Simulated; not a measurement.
NbSi2 (P6₄22, No. 181) was calculated with PBE (plane waves, PAW).

Settings: plane-wave cutoff 520 eV, no spin polarisation, scalar-relativistic PAW data made under PBE.

Computed at the level's own relaxed cell.

Predict the equilibrium lattice constant a and lattice parameter c.


equilibrium lattice constant a: 4.813 Å
lattice parameter c: 6.612 Å
